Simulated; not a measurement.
Run on Sr₃BiN (Pm-3m, 5 atoms in the cell): zone-centre phonon calculation.

Method: LDA (PW92), default PAW files made with PBE (plane waves).

```
CELL_PARAMETERS angstrom
      5.20876     0.00000     0.00000
      0.00000     5.20876     0.00000
      0.00000     0.00000     5.20876
ATOMIC_POSITIONS crystal
  Sr 0.50000 0.50000 0.00000
  Sr 0.00000 0.50000 0.50000
  Sr 0.50000 0.00000 0.50000
  Bi 0.00000 0.00000 0.00000
  N  0.50000 0.50000 0.50000
```

Reference input (self-consistent single point, DFT, LDA (PW92), plane waves, default PAW files made with PBE): basis.ecutwfc = 420 eV; kpoints.mp_grid.grid = 5 5 5; hamiltonian.xc = lda; hamiltonian.pseudopotentials = {kind: paw} (the program's default PAW files); scf.occupations.method = fermi_dirac; scf.occupations.width = 0.01 eV. This run's input differs from it in these lines:

Input:
```diff
@@ -20,7 +20,8 @@
 scf:
-  occupations: { method: fermi_dirac, width: 0.01 }
-output:
-  forces: true
-  eigenvalues: true
-  stress: true
+  occupations: { method: fixed }
+  convergence: { dr2_threshold: 1.0e-07 eV }
+phonons:
+  method: dfpt
+  dielectric: true
+  rigid_motions: translations
```

Output, abridged:

```
SCF iter   1: F=—  HF=-22797.687581 eV  |F-HF|=—  |Δ(HF+E_count)|=         —  Δρ=7.52e-3  dr2=9.38e-2  ethr=1.77e-3  ⟨swp⟩=5.5  Hψ=4719  notcnv=0  defer=92
all-band conjugate gradients solve this SCF's bands
preconditioner: auto → Resta (q_TF=auto, 2.294 Å⁻¹)
SCF iter   2: F=—  HF=-22797.678291 eV  |F-HF|=—  |Δ(HF+E_count)|=   9.29e-3  Δρ=5.00e-3  dr2=3.81e-2  ethr=1.88e-4  ⟨swp⟩=2.9  Hψ=1931  notcnv=0  defer=113
   [... lines left out ...]
SCF iter   4: F=—  HF=-22797.671688 eV  |F-HF|=—  |Δ(HF+E_count)|=   4.15e-4  Δρ=3.26e-4  dr2=1.02e-4  ethr=5.45e-6  ⟨swp⟩=2.0  Hψ=1444  notcnv=0  defer=117
SCF iter   5: F=—  HF=-22797.671702 eV  |F-HF|=—  |Δ(HF+E_count)|=   1.33e-5  Δρ=5.66e-5  dr2=3.51e-6  ethr=2.03e-7  ⟨swp⟩=2.9  Hψ=2263  notcnv=0  defer=97
SCF iter   6: F=—  HF=-22797.671700 eV  |F-HF|=—  |Δ(HF+E_count)|=   1.38e-6  Δρ=2.30e-5  dr2=3.83e-7  ethr=7.02e-9  ⟨swp⟩=2.8  Hψ=2253  notcnv=0  defer=53
SCF iter   7: F=-22797.671700 eV  HF=-22797.671700 eV  |F-HF|=9.09e-9  |Δ(HF+E_count)|=   6.82e-9  Δρ=3.26e-6  dr2=1.55e-8  ethr=2.00e-10  ⟨swp⟩=19.1  Hψ=11244  notcnv=0
SCF 1 converged in 7 iterations: F = -22797.671700 eV  dr2 = 1.55e-8
DFPT response loops at Γ: preconditioner auto → Resta (q_TF=auto, 2.294 Å⁻¹)  ε∞=16.0 (no band partly filled) …
── the response to a field inside a basis, on 10×10×10 k-points: an SCF that follows is theirs, and a resumed run solves both again ──
Crystal: 5 atoms, lattice volume = 141.320 Å³
Bands: 26, of which v1, the nominal top of the filled ones, is band 25 counted from 1 (24 counted from 0)
k-points: 35
Initial density: handed on by an earlier stage of this run
Initial wavefunctions: pseudopotential atomic-orbital guess (no wavefunctions were taken with the density)
Eigensolver: Dense (35 Hₖ)
   [... lines left out ...]
WARN: field response: ε∞ stands inside a basis, on 10×10×10 points …
Free energy (F): -22797.671700 eV
Fermi energy:    8.603841 eV
   [... lines left out ...]
        295.15      1            39.9673
  optical modes at Γ + LO–TO along q̂ = [0.0000, 0.0000, 1.0000]:
      ω (cm⁻¹)  modes    IR ((D/Å)²/amu)
         58.53      2             9.3086
         76.80      1             1.0591
         78.78      3             0.0000
        145.78      2             1.6696
        147.08      1             0.1433
        211.94      2            71.3612
        295.15      1            39.9673
```

The run converged; its two self-consistent cycles took 12 iterations in all. 

Summary of the result:
- Free energy E − TS (on the zero of these files) = -22797.6717 eV
- Top of the valence band (on the code's own zero) = 8.60 eV
- Gap on the k-point mesh = 0.23 eV
- Zone-centre frequencies (cm⁻¹; negative means imaginary) = 0, 0, 0, 59, 59, 59, 79, 79, 79, 146, 146, 146, 212, 212, 212
- ε∞ with the field response on 10×10×10 k-points, which may be far from converged in small-gap cells (xx, yy, zz) = 13.8, 13.8, 13.8
- Born charges from the same field response (mean of the diagonal, e) = Sr 2.66, Sr 2.66, Sr 2.66, Bi -3.43, N -4.56

The starting cell comes from a database of computed structures (which also holds hypothetical and non-ambient phases and stackings), without a prior relaxation at this level. Its lattice was rescaled by up to half a per cent. Spin-orbit coupling is off. The frequencies listed for the zone centre hold no LO-TO term.

Cost on one core of a shared machine: roughly 2 min.
